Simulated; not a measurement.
**Pressure series in InSe**

Start from InSe (space group R3m, No. 160; layered, stacked along the Cartesian z axis).

```
CELL_PARAMETERS angstrom
      2.01846     1.16536     8.30085
     -2.01846     1.16536     8.30085
      0.00000    -2.33072     8.30085
ATOMIC_POSITIONS crystal
  In 0.88781 0.88781 0.88781
  In 0.99997 0.99997 0.99997
  Se 0.38486 0.38486 0.38486
  Se 0.16966 0.16966 0.16966
```

Cell and atoms are relaxed at each pressure.

Calculations: PBE-D3(BJ), spin-orbit coupling left out, earlier PAW set.

Notes on the quantities. enthalpy: H = E + PV relative to the base's energy.

| case | band gap | enthalpy | shortest interatomic distance |
|---|---|---|---|
| base | 0.30 eV | – | 2.660 Å |
| pressure 7 GPa | 0.72 eV | +1.17 eV/atom | 2.590 Å |
| pressure 15 GPa | 0.55 eV | +2.36 eV/atom | 2.541 Å |
| pressure 30 GPa | zero | +4.34 eV/atom | 2.487 Å |
| pressure 50 GPa | zero | +6.44 eV/atom | 2.643 Å |
| pressure 75 GPa | zero | +8.82 eV/atom | 2.570 Å |
| pressure 100 GPa | zero | +11.03 eV/atom | 2.516 Å |

A case with no gap was solved on a k-mesh chosen for an insulator, which is coarse for it. From pressure 50 GPa on, the axis ratios lie over 15 % from the base's, so the cell there is far from its starting form. Load acts through the strain it causes; cell and atoms are relaxed under it. No phonon test of stability was made. Competing high-pressure phases were not computed. All final runs are without spin polarisation. The zero or small gap of InSe can change with the level of theory.
